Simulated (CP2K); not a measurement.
Worked example: self-consistent single point of AlN (F-43m, 2 atoms in the cell) in CP2K.

Computed with PBEsol, GPW, DZVP-MOLOPT-SR-GTH basis, GTH-PBE potentials (GTH_POTENTIALS) (CP2K).

```
AlN
1.0
    3.08864     0.00000     0.00000
    1.54432     2.67484     0.00000
    1.54432     0.89161     2.52186
Al N
1 1
Direct
  0.00000   0.00000   0.00000
  0.75000   0.75000   0.75000
```

Reference input (self-consistent single point, DFT LDA (Pade form), GPW, DZVP-MOLOPT-SR-GTH basis, GTH-PADE potentials (GTH_POTENTIALS)): CUTOFF = 400 Ry; REL_CUTOFF = 50 Ry; KPOINTS/SCHEME = MONKHORST-PACK 7 7 7; XC_FUNCTIONAL = PADE; Al/BASIS_SET = DZVP-MOLOPT-SR-GTH-q3; Al/POTENTIAL = GTH-PADE-q3; N/BASIS_SET = DZVP-MOLOPT-SR-GTH-q5; N/POTENTIAL = GTH-PADE-q5; METHOD = GPW; EPS_DEFAULT = 1e-10; NGRIDS = 4; SCF_GUESS = ATOMIC. This run's input differs from it in these lines:

```diff
@@ -38,3 +38,6 @@
     &XC
-      &XC_FUNCTIONAL PADE
+      &XC_FUNCTIONAL
+        &PBE
+          PARAMETRIZATION PBESOL
+        &END PBE
       &END XC_FUNCTIONAL
@@ -70,3 +73,3 @@
       BASIS_SET DZVP-MOLOPT-SR-GTH-q3
-      POTENTIAL GTH-PADE-q3
+      POTENTIAL GTH-PBE-q3
     &END KIND
@@ -74,3 +77,3 @@
       BASIS_SET DZVP-MOLOPT-SR-GTH-q5
-      POTENTIAL GTH-PADE-q5
+      POTENTIAL GTH-PBE-q5
     &END KIND
```

Output (repeated stretches shortened):

```
 SCF WAVEFUNCTION OPTIMIZATION

  Step     Update method      Time    Convergence         Total energy    Change
     1 NoMix/Diag. 0.30E+00      -     1.62976500       -12.2287505180 -1.22E+01
     2 Broy./Diag. 0.30E+00      -     0.25113836       -10.7929138755  1.44E+00
     3 Broy./Diag. 0.30E+00      -     0.09259990       -11.8878673153 -1.09E+00
     4 Broy./Diag. 0.30E+00      -     0.00739368       -12.1085875826 -2.21E-01
     5 Broy./Diag. 0.30E+00      -     0.00168186       -12.0823234867  2.63E-02
     6 Broy./Diag. 0.30E+00      -     0.00028836       -12.0891678866 -6.84E-03
     7 Broy./Diag. 0.30E+00      -     0.00012762       -12.0905420093 -1.37E-03
     8 Broy./Diag. 0.30E+00      -     0.00000556       -12.0899964270  5.46E-04
     9 Broy./Diag. 0.30E+00      -     0.00000514       -12.0900106107 -1.42E-05
    10 Broy./Diag. 0.30E+00      -     0.00000008       -12.0900209807 -1.04E-05
  *** SCF run converged in    10 steps ***

  Overlap energy of the core charge distribution:               0.00000000030864
  Self energy of the core charge distribution:                -30.49251467522296
  Core Hamiltonian energy:                                      8.64374530222953
  Hartree energy:                                              13.17349318752330
  Exchange-correlation energy:                                 -3.41474479555880

  Total energy:                                               -12.09002098072030

                     Mulliken Population Analysis

 #  Atom  Element  Kind  Atomic population                           Net charge
       1     Al       1          2.288707                              0.711293
       2     N        2          5.711293                             -0.711293
   [... lines left out ...]

 STRESS| Analytical stress tensor [bar]
 STRESS|                        x                   y                   z
 STRESS|      x        3.79379917733E+04   3.44654785709E+00   2.43707594450E+00
 STRESS|      y        3.44654785709E+00   3.79327164482E+04   2.08137662642E+00
 STRESS|      z        2.43707594450E+00   2.08137662642E+00   3.79305347368E+04
 STRESS| 1/3 Trace                                             3.79337476528E+04
```

The run converged in 10 iterations. Against the reference run the pressure goes from -4.71 to 3.79 GPa and the gap on the mesh goes from 3.554 to 3.484 eV. The 7×7×7 mesh holds Γ but not X, where zincblende AlN has its conduction-band minimum, so both values lie above the true indirect gap at their level.

The starting cell comes from a database of computed structures (which also holds hypothetical and non-ambient phases and stackings), without a prior relaxation at this level. Values carry the incompleteness of an atom-centred basis. The potentials were made for another functional than the one used. With a pressure of about 4 GPa the cell is away from its equilibrium volume at this level.
